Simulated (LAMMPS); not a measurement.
Simulation of BN (zinc blende), 1000 atoms, at 300 K and 0 GPa, heated as the crystal.

Computed with classical MD, pair style tersoff, file BNC.tersoff (LAMMPS).

```tsv
frequency (THz)	spectral density (1/THz), total	spectral density (1/THz), B	spectral density (1/THz), N
4.275	0.0038	0.0016	0.0021
5.175	0.0083	0.0035	0.0048
6.075	0.0011	0.0004	0.0006
6.975	0.0069	0.0029	0.0040
7.875	0.0037	0.0016	0.0022
8.775	0.0120	0.0050	0.0070
9.675	0.0215	0.0090	0.0125
10.57	0.0106	0.0044	0.0062
11.47	0.0135	0.0055	0.0079
12.38	0.0468	0.0195	0.0273
13.28	0.0398	0.0163	0.0236
14.18	0.0207	0.0084	0.0123
15.07	0.0390	0.0159	0.0231
15.97	0.0320	0.0128	0.0192
16.88	0.0404	0.0162	0.0241
17.77	0.0223	0.0087	0.0136
18.67	0.0434	0.0170	0.0264
19.58	0.0243	0.0095	0.0148
20.48	0.0227	0.0087	0.0140
21.38	0.0092	0.0033	0.0059
22.27	0.0085	0.0029	0.0056
23.17	0.0165	0.0056	0.0109
24.08	0.0004	0.0001	0.0003
24.98	0.0170	0.0051	0.0119
25.88	0.0339	0.0089	0.0250
26.77	0.0310	0.0055	0.0255
27.67	0.0180	0.0026	0.0154
28.58	0.0036	0.0001	0.0035
29.48	0.0002	0.0001	0.0002
30.38	0.0005	0.0004	0.0001
31.27	0.0113	0.0101	0.0011
32.17	0.0190	0.0166	0.0024
33.08	0.0304	0.0233	0.0070
33.98	0.0286	0.0210	0.0076
34.88	0.0340	0.0234	0.0106
35.77	0.0072	0.0045	0.0027
36.67	0.0217	0.0135	0.0082
37.58	0.0084	0.0051	0.0033
38.48	0.0569	0.0331	0.0238
39.38	0.2497	0.1433	0.1064
40.27	0.0875	0.0506	0.0368
41.17	0.0009	0.0005	0.0004
42.08	0.0004	0.0002	0.0001
42.98	0.0002	0.0001	0.0001
43.88	0.0001	0.0001	0.0001
```

Read from the full data:
- state found: crystal; no diffusion seen in 30 ps
- mean frequency of the velocity spectrum: 27.8 THz

Caution: the potential BNC.tersoff is fitted to single layers, not to bulk phases. Caution: with BNC.tersoff the 0 K volume of this crystal is well below the measured one. Caution: nuclei are classical, which matters for such light atoms. Caution: a cell of 1000 atoms holds few wave vectors, so many of the narrow peaks and dips, and the missing weight at the lowest frequencies, come from its size.
